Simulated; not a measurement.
InP under load (space group F-43m), PBEsol with spin-orbit coupling, rigid bands. Condition of this run: hydrostatic pressure 5 GPa (the target of the relaxation). Band gap 0.88 eV, N_c = 5.20e17 cm⁻³ and N_v = 2.10e19 cm⁻³ at 300 K, conductivity masses of 0.0807 mₑ (electrons) and 0.515 mₑ (holes). Take k_BT = 0.02585 eV.

Task: Find the intrinsic carrier density and the intrinsic Fermi level.

Result: n_i = √(N_c N_v) exp(−E_g/2k_BT) = 3.30e18 × exp(−17.02) = 1.3e11 cm⁻³. The level lies (k_BT/2) ln(N_v/N_c) = 48 meV from mid-gap (positive towards the conduction band). Each 0.1 eV added to the gap lowers n_i by a factor of 6.9.

Task: What thermal injection velocity √(2k_BT/πm) limits a ballistic channel?

Result: 1.89e7 cm/s for electrons and 7.50e6 cm/s for holes, a ratio of √(m_h/m_e) = 2.53, for dilute carriers.

Task: A film of it is 8 nm thick. Estimate the confinement energies in an infinite well.

Result: ħ²π²/(2m t²) = 0.376 eV·nm²/(m/mₑ × t²) gives 72.8 meV for electrons and 11.4 meV for holes, so the gap would widen to about 0.96 eV. Finite barriers and nonparabolic bands lower this, and with several valleys or bands the heaviest mass along the normal sets the lowest level, not this average.

Rigid bands with the computed gap; masses take one relaxation time for all states.
